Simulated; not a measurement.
# MoSe2: strain tensor (xx, yy, zz, yz, xz, xy) = (−0.41, −0.85, −0.51, +0.58, +1.64, −0.64) %

Take MoSe₂ in the 2H-MoS2 type structure (space group P6_3/mmc, No. 194; a = 3.277 Å, c = 12.731 Å; layered, stacked along the Cartesian z axis) as the base. Axes: x lies along a and z along c of the hexagonal cell.

Now apply this change: strain tensor (xx, yy, zz, yz, xz, xy) = (−0.41, −0.85, −0.51, +0.58, +1.64, −0.64) %; the atoms relax in the strained cell.

Method: PBE-D3(BJ) (PAW, no spin-orbit coupling), earlier PAW set. Γ-centred 12×12×3 mesh, Fermi–Dirac width 0.05 eV.

The volume per atom decreases by 0.35 Å³, from 19.73 Å³ to 19.38 Å³ and the space group becomes P-1 (No. 2) (base: P6_3/mmc (No. 194)). The shortest interatomic distance shrinks by 0.012 Å (2.526 Å → 2.514 Å) and the energy grows by 4.0 meV/atom. The pressure (mean of the normal stresses, compression positive) increases by 1.34 GPa to 1.33 GPa and the band gap remains 0.74 eV. The gap character amounts to indirect, Γ → k = (0.167, 0.167, 0) in the run's primitive reciprocal basis and the valence-band top at Γ (three highest levels, from the VBM) changes from 0.00, -0.68, -1.19 eV to 0.00, -0.66, -1.27 eV. The largest internal atomic displacement amounts to 0.080 Å and the stress (xx, yy, zz, yz, xz, xy; compression positive) comes out as (1.25, 2.01, 0.74, -0.23, -0.76, 0.96) GPa.

Final structure:

```
CELL_PARAMETERS angstrom
      3.26356    -0.02097     0.05374
     -1.64994     2.82433    -0.01041
      0.20879     0.07384    12.66608
ATOMIC_POSITIONS crystal
  Mo 0.32580 0.66139 0.24984
  Mo 0.67420 0.33861 0.75016
  Se 0.36128 0.67806 0.61753
  Se 0.67693 0.33531 0.11724
  Se 0.63872 0.32194 0.38247
  Se 0.32307 0.66469 0.88276
```

No phonon test of stability was made. k-point labels follow each cell's own Brillouin zone.
